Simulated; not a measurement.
The reference is an 18-atom supercell of TaSi2 (space group P6_222, No. 180) at its relaxed geometry.

```yaml
crystal:
  lattice:
    - [7.13956, -4.12203, 0.00000]
    - [2.37985, 4.12203, 0.00000]
    - [0.00000, 0.00000, 6.56154]
  atoms:
    - { symbol: Ta, position: [0.25000, 0.25000, 0.00000] }
    - { symbol: Ta, position: [0.75000, 0.75000, 0.00000] }
    - { symbol: Ta, position: [0.00000, 0.50000, 0.33333] }
    - { symbol: Ta, position: [0.50000, 0.00000, 0.33333] }
    - { symbol: Ta, position: [0.75000, 0.25000, 0.66667] }
    - { symbol: Ta, position: [0.25000, 0.75000, 0.66667] }
    - { symbol: Si, position: [0.92033, 0.23901, 0.00000] }
    - { symbol: Si, position: [0.42033, 0.73901, 0.00000] }
    - { symbol: Si, position: [0.34066, 0.50000, 0.33333] }
    - { symbol: Si, position: [0.84066, 0.00000, 0.33333] }
    - { symbol: Si, position: [0.92033, 0.76099, 0.66667] }
    - { symbol: Si, position: [0.42033, 0.26099, 0.66667] }
    - { symbol: Si, position: [0.07967, 0.76099, 0.00000] }
    - { symbol: Si, position: [0.57967, 0.26099, 0.00000] }
    - { symbol: Si, position: [0.65934, 0.50000, 0.33333] }
    - { symbol: Si, position: [0.15934, 0.00000, 0.33333] }
    - { symbol: Si, position: [0.07967, 0.23901, 0.66667] }
    - { symbol: Si, position: [0.57967, 0.73901, 0.66667] }
```

Method: PBEsol (PAW; 420 eV plane waves; no spin-orbit coupling), earlier PAW set.

Before the change:

| Quantity | Value |
|---|---|
| Mean distance from the defect site to its nearest host atoms | 4.82 bohr |
| Pressure | 0.0 GPa |

One thing is altered: a neutral Ta on a Si site (antisite), atoms relaxed at fixed cell, starting from a slightly rattled geometry.

Task: Estimate the effect on the largest displacement of a host atom from its site in the perfect cell, mean distance from the defect site to its nearest host atoms and pressure.

Result: The largest displacement of a host atom from its site in the perfect cell comes out as 0.12 Å; the mean distance from the defect site to its nearest host atoms goes up by 0.11 bohr (4.82 bohr → 4.93 bohr); the pressure goes from zero to 6.3 GPa.

The cell is small, so the values are those of an ordered compound at a high defect concentration; dilute-limit values will differ. The final runs are not spin-polarised. An odd electron count without spin: the defect cell, Ta7Si11. The defect cell is not spin-polarised.
